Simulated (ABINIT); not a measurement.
A working ABINIT input for Na3ZrF8 (I4/mmm, 12 atoms in the cell) (DFT, LDA (PW92), plane waves, norm-conserving pseudopotentials (PseudoDojo nc-sr-04 LDA standard)):

```
# Na3ZrF8, PseudoDojo nc-sr-04 LDA standard
pp_dirpath "./"
pseudos "Na.upf, Zr.upf, F.upf"
acell 3*1.0 Angstrom
rprim
        -2.6355000000    2.6355000000    5.3318050000
         2.6355000000   -2.6355000000    5.3318050000
         2.6355000000    2.6355000000   -5.3318050000
natom 12
ntypat 3
znucl 11 40 9
typat 1 1 1 2 3 3 3 3 3 3 3 3
xcart
        -0.0000000000    0.0000000000   10.0756511999
         4.9803732015    0.0000000000    5.0378256000
         0.0000000000    4.9803732015    5.0378256000
         0.0000000000    0.0000000000    0.0000000000
         2.6762533435    2.6762533435   12.4123962262
         2.3041198579    2.3041198579   -2.3367450263
        -2.6762533435    2.6762533435   12.4123962262
         2.6762533435   -2.6762533435    7.7389061736
         2.3041198579    2.3041198579    2.3367450263
         2.6762533435    2.6762533435    7.7389061736
         2.6762533435   -2.6762533435   12.4123962262
        -2.6762533435    2.6762533435    7.7389061736
ecut 44 Ha
occopt 7
tsmear 0.05 eV
nband 60
kptopt 1
ngkpt 5 5 5
nshiftk 1
shiftk 0 0 0
nstep 50
toldfe 1.0e-09
prtwf 0
prtden 0
enunit 1
```

The cell has an odd number of valence electrons (95), and the runs are without spin polarization; a magnetic state was not tried. The run converged in 11 iterations: free energy E − TS -10469.89 eV; Fermi level (on the code's own zero) -0.81 eV; pressure -4.16 GPa; largest force (vector length) 0.328 eV/Å. Each of these slips is then made, one at a time:

(1)
```diff
-pseudos "Na.upf, Zr.upf, F.upf"
+pseudos "F.upf, Zr.upf, Na.upf"
```

(2)
```diff
-tsmear 0.05 eV
+tsmear 0.05
```

(3)
```diff
+spgroup 139
```

### Question
How does each altered input end?

### Answer

(1) Potential files assigned to the wrong elements. The program stopped before any SCF iteration.
```
For pseudopotential 1  znucl from user input file=   1.1000E+01
while znucl from pseudopotential file=  9.0000E+00
Action: check znucl in input file, or check psp file. They must agree.
For pseudopotential 3  znucl from user input file=   9.0000E+00
while znucl from pseudopotential file=  1.1000E+01
Action: check znucl in input file, or check psp f [...]
```

(2) An energy in the wrong unit. The run converged in 10 iterations without an error; against the sound input the free energy goes down by 126 meV/atom, the pressure goes from -4.16 to -3.59 GPa and the largest force goes from 0.328 to 0.288 eV/Å.

(3) The space group is the right one (I4/mmm is number 139), but the symmetry operations that the code builds from it do not fit the primitive cell vectors given in `rprim`. The program stopped before any SCF iteration.
```
The symmetry operation number 2 does not preserve
vector lengths and angles.
The value of the square root of residual is:   3.2250E+02  that is greater than threshold:  1.3572E-02
Action: modify rprim, acell and/or symrel so that
vector lengths and angles are preserved.
Beware, the tolerance on symmetry operations is very small.
```

The starting cell comes from a database of computed structures (which also holds hypothetical and non-ambient phases and stackings), without a prior relaxation at this level. In the base run, with a pressure of about -4 GPa the cell is away from its equilibrium volume at this level.

Left out of this page: 3 runs of the series outside the window shown, repeating another row's setting, or not comparable.
